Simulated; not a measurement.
Defect: C-vacancy pair (C on one host N site, one N site vacant) in zinc-blende BN, neutral cell. The step: a nearby N atom hops onto the vacant site (C-vacancy distance between ideal sites 2.56 → 4.44 Å); the atom moves 2.52 Å along (-0.49, 0.00, 0.49) of the unit cell; the moving atom starts with neighbours B at 1.53, 2 B at 1.57, B at 1.59 Å and ends with B at 1.52, B at 1.55, B at 1.57, B at 1.62 Å. A PBE band (plane-wave PAW, a 2×2×2 k-point mesh shifted by half a step, 64 host sites, 47 SCF runs with any check of the saddle's order, static, no finite-size correction) gives a forward barrier of 7.00 eV. The saddle point's order was not checked. The charge state is imposed; whether it is stable for some Fermi level was not computed. Forms of the defect that were not tried may lie lower.

Single points at the band's start and saddle point can refine it. Rough cost of one point, in units of the band's mean SCF on the same machine:

```json
[
 {"Level": "PBE, a 3×3×3 k-point mesh shifted by half a step", "Cost of one point": "about 3"},
 {"Level": "r2SCAN at 500 eV, a 2×2×2 k-point mesh shifted by half a step", "Cost of one point": "about 2"}
]
```

Task: Which of these move the barrier by more than 0.1 eV, and how far does each move it?

Result: PBE, a 3×3×3 k-point mesh shifted by half a step: 0.00 eV; r2SCAN at 500 eV, a 2×2×2 k-point mesh shifted by half a step: +0.31 eV. Each functional is compared with PBE at the same k-points.

The program is an electronic-structure code.
